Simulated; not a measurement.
System: Mg vacancy in MgF2 (Pnnm) (charge state -2). All values below come from PBE, PAW (plane waves to 420 eV).

Cell of 72 host sites held at the relaxed PBE lattice; the Γ point alone; Fermi-Dirac width 0.01 eV, spin-restricted; finite-size errors left in. Energies are static. The charge state is imposed; whether it is stable for some Fermi level was not computed. Forms of the defect that were not tried may lie lower.

Image 1 of the converged band (one Mg atom jumps into the vacancy from a nearby Mg site), 0.57 eV above the start, with the true forces in eV/Å:

```xyz
71
Lattice="9.392 0.000 0.000 0.000 9.401 0.000 0.000 0.000 9.279" Properties=species:S:1:pos:R:3:forces:R:3 pbc="T T T"
Mg     2.346     2.343     4.667   -0.0125    0.0128   -0.0283
Mg     2.215     2.475     8.320    0.4367   -0.4376   -1.0968
Mg     2.360     7.038     1.556   -0.0149   -0.0169    0.0044
Mg     2.347     7.027     4.647   -0.0034    0.0063    0.0045
Mg     2.354     7.044     7.740   -0.0128   -0.0135    0.0129
Mg     7.048     2.329     1.556    0.0168    0.0151    0.0045
Mg     7.058     2.342     4.647   -0.0065    0.0036    0.0044
Mg     7.041     2.336     7.740    0.0130    0.0126    0.0127
Mg     7.032     7.053     1.593    0.0094   -0.0097   -0.0166
Mg     7.042     7.044     4.647    0.0031   -0.0029    0.0028
Mg     7.012     7.073     7.715    0.0163   -0.0158    0.0257
Mg    -0.044    -0.100     0.027    0.0388    0.0718    0.0055
Mg     0.020     0.013     3.114   -0.0083   -0.0028   -0.0025
Mg     0.024     0.017     6.197   -0.0050    0.0023    0.0112
Mg    -0.083     4.775     0.011    0.1189   -0.1185    0.0514
Mg     0.120     4.571     3.020   -0.0275    0.0278    0.0188
Mg     0.009     4.682     6.169   -0.0098    0.0101    0.0294
Mg     4.636     0.051     0.046    0.0129   -0.0132    0.0287
Mg     4.646     0.041     3.099   -0.0010    0.0010    0.0041
Mg     4.643     0.044     6.231    0.0150   -0.0152   -0.0063
Mg     4.787     4.735     0.027   -0.0709   -0.0395    0.0053
Mg     4.675     4.671     3.114    0.0028    0.0082   -0.0025
Mg     4.670     4.667     6.197   -0.0025    0.0054    0.0118
F      3.840     0.844     1.574    0.0102   -0.0104    0.0082
F      3.782     0.904     4.685   -0.0080    0.0081    0.0306
F      3.752     0.933     7.783   -0.0786    0.0799    0.0172
F      3.846     5.689     1.555   -0.0028    0.0022    0.0130
F      3.840     5.706     4.680   -0.0115   -0.0152    0.0271
F      3.833     5.684     7.750   -0.0021    0.0014   -0.0170
F      8.393     0.840     1.556   -0.0012    0.0031    0.0124
F      8.376     0.846     4.680    0.0153    0.0113    0.0271
F      8.397     0.853     7.749   -0.0008    0.0025   -0.0163
F      8.438     5.645     1.595   -0.0376    0.0377   -0.0211
F      8.479     5.604     4.620   -0.0043    0.0043    0.0137
F      8.440     5.643     7.689    0.0190   -0.0189    0.0403
F      0.860     3.834     1.385   -0.0963    0.0962    0.2292
F      0.905     3.787     4.664    0.0029   -0.0031    0.0337
F      0.871     3.822     7.799    0.0350   -0.0350   -0.0479
F      0.847     8.354     1.595    0.0175    0.0324   -0.0084
F      0.866     8.371     4.674    0.0065    0.0268    0.0287
F      0.845     8.364     7.711    0.0187    0.0323    0.0025
F      5.735     3.845     1.596   -0.0326   -0.0177   -0.0086
F      5.718     3.826     4.674   -0.0269   -0.0066    0.0288
F      5.725     3.847     7.710   -0.0326   -0.0189    0.0027
F      5.640     8.448     1.559    0.0065   -0.0062    0.0063
F      5.602     8.486     4.665   -0.0042    0.0041    0.0117
F      5.599     8.490     7.754   -0.0285    0.0283    0.0022
F      1.323     1.174    -0.001   -0.0184    0.1449   -0.0494
F      1.318     1.360     3.349   -0.0037   -0.0388    0.0682
F      1.370     1.430     6.222    0.0574    0.0474    0.1660
F      1.405     6.156    -0.009    0.0109    0.0176   -0.0060
F      1.478     6.063     3.094   -0.0075    0.0430    0.0383
F      1.460     6.079     6.201   -0.0002    0.0101   -0.0006
F      6.131     1.430     0.003   -0.0150   -0.0015   -0.0069
F      6.122     1.443     3.119   -0.0020   -0.0079    0.0083
F      6.098     1.450     6.202   -0.0205    0.0011    0.0169
F      6.172     6.137     0.005   -0.0421    0.0000   -0.0062
F      6.110     6.135     3.120   -0.0059    0.0020    0.0114
F      6.114     6.140     6.191    0.0010    0.0035    0.0100
F      3.519     3.363    -0.001   -0.1485    0.0205   -0.0500
F      3.330     3.371     3.350    0.0387    0.0035    0.0684
F      3.260     3.319     6.223   -0.0475   -0.0574    0.1656
F      3.260     7.954     0.003    0.0015    0.0154   -0.0072
F      3.247     7.963     3.119    0.0079    0.0022    0.0084
F      3.240     7.987     6.202   -0.0011    0.0210    0.0169
F      7.930     3.283    -0.009   -0.0179   -0.0109   -0.0062
F      8.023     3.210     3.094   -0.0430    0.0071    0.0382
F      8.008     3.229     6.201   -0.0102    0.0002   -0.0004
F      7.949     7.913     0.005    0.0002    0.0422   -0.0062
F      7.951     7.975     3.121   -0.0019    0.0060    0.0113
F      7.946     7.971     6.191   -0.0040   -0.0008    0.0098
```
